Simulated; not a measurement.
Functionals compared on a constructed model of the (0001) surface of hcp Co, ferromagnetic, a pseudomorphic layer of Pt in the host's stacking (bottom of the slab: a bare face, its two planes held), in the program (plane waves, PAW). The structure was relaxed with PBE; the other rows are single points on it. Cutoff 420 eV.

Slab: 7 atoms, 12.4 Å thick at the start with caps and adatoms (thin: gaps and levels are the slab's own); k 17x17x1, smearing 0.1 eV, dipole-corrected; 2 atoms held, the rest relaxed; held to the start's symmetry, so lower structures may exist; spin-polarised, ending with about 10.2 μB a cell; orders that need a larger cell were not tried, no spin-orbit, no U. In PBE it is, or lies within 0.01 eV a 1x1 cell of, the lowest of the 2 structures of its composition computed so far; subsurface sites and larger cells were not tried. These notes are the PBE run's.

| functional | work function of the top face (eV) | magnetic moment of the cell (μB) | rough cost of the single point |
|---|---|---|---|
| PBE | 5.26 | 10.24 | – |
| RPBE | 5.09 | 10.30 | around 2.4 core-minutes (rough) |

The program is an electronic-structure code.
